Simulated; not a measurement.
cubic perovskite SrTiO3, (001) cell, strained to SrZrO3 (untilted and non-polar, as the cell's symmetry holds it, where a distortion can lie lower; ending in P4/mmm with a mean c/a of 0.91, so no longer cubic; held in plane at the lattice of SrZrO3): strain +5.98 and +5.98 % in plane, -3.04 % along the normal after relaxing.

```yaml
crystal:
  lattice:
    - [4.17207, 0.00000, 0.00000]
    - [0.00000, 4.17207, 0.00000]
    - [0.00000, 0.00000, 3.81691]
  atoms:
    - { symbol: Sr, position: [0.00000, 0.00000, 0.00000] }
    - { symbol: O, position: [0.50000, 0.50000, 0.00000] }
    - { symbol: Ti, position: [0.50000, 0.50000, 0.50000] }
    - { symbol: O, position: [0.50000, 0.00000, 0.50000] }
    - { symbol: O, position: [0.00000, 0.50000, 0.50000] }
```

Values marked by level come from PBE (plane waves to 420 eV, PAW); r2SCAN (plane waves to 500 eV, PAW); HSE06 (plane waves to 420 eV, PAW). Geometries and values that name no level are of the first. No spin–orbit coupling; the runs are not spin-polarised; PBE gaps are too small against experiment. Its k-point mesh 8×8×8, Fermi–Dirac width 0.01 eV. HSE06 ran on meshes of its own (5×5×5); its edges and gaps are taken over the mesh and over extra points off it, mostly where PBE has its edges.

All levels ran on one geometry.

```csv
level,mesh,gap (eV),valence edge over the mean potential (eV),conduction edge (eV)
PBE,8×8×8,1.60,5.04,6.64
r2SCAN,8×8×8,1.94,4.70,6.65
HSE06,5×5×5,3.03,4.01,7.04
```
